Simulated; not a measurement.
## Defect calculation: Ta on the Mo site (Ta_Mo) in monolayer 1H MoSe2

Level of theory: PBE, PAW (plane waves to 420 eV). Cell and caveats: 48-site cell; 3×3×1 Γ-centred k-points; start: the Mo site; no spin–orbit coupling; finite-size errors of tenths of an eV.

Neighbours after relaxation, in Å: of the Ta atom: Se 2.58, Se 2.58, Se 2.58, Se 2.58, Se 2.58, Se 2.58.

Formation energies E_f are those of the neutral cell. Chemical conditions: Mo-rich (Δμ(Mo) = 0.00 eV, Δμ(Ta) = -0.42 eV, bounded by TaSe2 (P6_3/mmc); only phases computed here count, gases as isolated molecules at 0 K); Se-rich (Δμ(Mo) = -2.05 eV, Δμ(Ta) = -2.46 eV, bounded by TaSe2 (P6_3/mmc); only phases computed here count, gases as isolated molecules at 0 K). Reference phases: Mo: bcc Mo, Ta: bcc Ta.

```tsv
charge	moment (μB)	largest move off a lattice site (Å)	E_f, Mo-rich (eV)	E_f, Se-rich (eV)
0†	fractional	0.04	0.24	0.24
```

† Not settled in this cell, so no level is given: charge 0: fractional moment, a level filled in part.

Starting moments that weren't kept: charge 0 began with 1 μB and ended with 0.4.

All states together cost roughly 2.2 core-hours.
